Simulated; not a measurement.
Functionals compared on the (110) surface of alpha cristobalite (a metastable polymorph) in its 1x1 cell (cut with top plane 2 O, bottom plane 2 O), outermost plane spacing 0.53 Å in the ideal cut (one of several cuts of this face), in the program (plane waves, PAW). The structure was relaxed with PBE; the other rows are single points on it, each with its references at the same level. Cutoff 420 eV (500 eV for r2SCAN). Ionisation potential less electron affinity is the bulk band gap; PBE's edges come from a band calculation, the others move with the bulk's levels on the slab's mesh. HSE06 used the coarser mesh 2x2x1.

Slab: 42 atoms, O28Si14, 11.8 Å thick at the start; k 4x4x1, smearing 0.025 eV, dipole-corrected; all atoms relaxed; symmetry of the start imposed; no spin, no spin-orbit, no U. These notes are the PBE run's.

A dash marks a value that is undefined for that row or was read on another mesh.

```
functional  surface energy (J/m²)  ionisation potential (eV)  electron affinity (eV)  gap of the slab on its k-mesh (eV)  highest filled level below the top vacuum level (eV)         rough cost of the single point
----------  ---------------------  -------------------------  ----------------------  ----------------------------------  ----------------------------------------------------  -------------------------------------
PBE                          2.01                      10.06                    4.54                                3.27                                                  8.06                                      –
LDA                          2.30                      10.34                    5.04                                3.13                                                  8.34                 roughly 4 core-minutes
PBEsol                          ?                          ?                       ?                                   ?                                                     ?                 roughly 4 core-minutes
RPBE                         1.88                       9.97                    4.28                                3.36                                                  7.96  about 4 core-minutes (a rough figure)
r2SCAN                       2.27                      10.54                    4.40                                3.79                                                  8.42                 roughly 7 core-minutes
HSE06                        2.25                      11.48                    4.19                                   –                                                     –                roughly 70 core-minutes
```

### Question
Complete the blanks.

### Answer

- PBEsol, surface energy (J/m²): 2.13
- PBEsol, ionisation potential (eV): 10.08
- PBEsol, electron affinity (eV): 4.59
- PBEsol, gap of the slab on its k-mesh (eV): 3.26
- PBEsol, highest filled level below the top vacuum level (eV): 8.09

The program is a first-principles code.
